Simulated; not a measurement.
# A computed series for GaN: response to strain

Base system: GaN in the wurtzite structure (space group P6_3mc, No. 186).

```
CELL_PARAMETERS angstrom
      3.21838     0.00000     0.00000
     -1.60919     2.78720     0.00000
      0.00000     0.00000     5.24320
ATOMIC_POSITIONS crystal
  Ga 0.66667 0.33333 0.00096
  Ga 0.33333 0.66667 0.50096
  N  0.66667 0.33333 0.62424
  N  0.33333 0.66667 0.12424
```

Cartesian axes are those of the cell as printed.

Strains are applied to the cell and any free atomic positions relax; under biaxial strain the out-of-plane vector relaxes too; under stress the whole cell relaxes.

Method: PBE, PAW, cutoff 420 eV, no spin-orbit coupling.

Notes on the quantities. pressure: mean of the normal stresses, compression positive; energy relative to the base: free energy F.

| change | pressure | band gap | electron mass | energy relative to the base |
|---|---|---|---|---|
| base | 0.00 GPa | 1.71 eV | 0.14 mₑ along c, 0.16 mₑ across (at Γ) | 0 meV/atom |
| biaxial strain +4.69 %, plane normal [001], relaxed out of plane | -10.24 GPa | 1.11 eV | 0.11 mₑ out of plane, 0.12 mₑ in plane (at Γ) | – |
| isotropic strain +1.30 % | [?] | 1.45 eV | 0.13 mₑ along c, 0.14 mₑ across (at Γ) | +9.2 meV/atom |
| isotropic strain +1.47 % | -6.84 GPa | 1.42 eV | 0.12 mₑ along c, 0.14 mₑ across (at Γ) | +12 meV/atom |
| isotropic strain +2.32 % | -10.16 GPa | 1.26 eV | 0.11 mₑ along c, 0.12 mₑ across (at Γ) | +28 meV/atom |
| uniaxial strain ε_xx = −5.74 % | 11.37 GPa | 1.73 eV | 0.16 mₑ along z, 0.19 mₑ across (at Γ) | [?] |
| uniaxial strain ε_yy = +3.54 % | -5.55 GPa | 1.42 eV | 0.13 mₑ along z, 0.14 mₑ across (at Γ) | +14 meV/atom |
| tensor shear ε_xz = −0.31 % | 0.00 GPa | 1.70 eV | 0.14 mₑ along z, 0.16 mₑ across (at Γ) | +0.1 meV/atom |
| uniaxial stress, 2 GPa tension along z | – | 1.66 eV | 0.14 mₑ along z, 0.16 mₑ across (at Γ) | +0.5 meV/atom |
| uniaxial stress, 5 GPa tension along x | – | 1.61 eV | 0.14 mₑ along z, 0.15 mₑ across (at Γ) | +3.5 meV/atom |

**Question.** Complete the table.

**Answer.** 
- isotropic strain +1.30 %, pressure: -6.12 GPa
- uniaxial strain ε_xx = −5.74 %, energy relative to the base: +43 meV/atom

Effective masses come from finite differences of ±0.01 Å⁻¹. Stability under load was not tested beyond the relaxation.
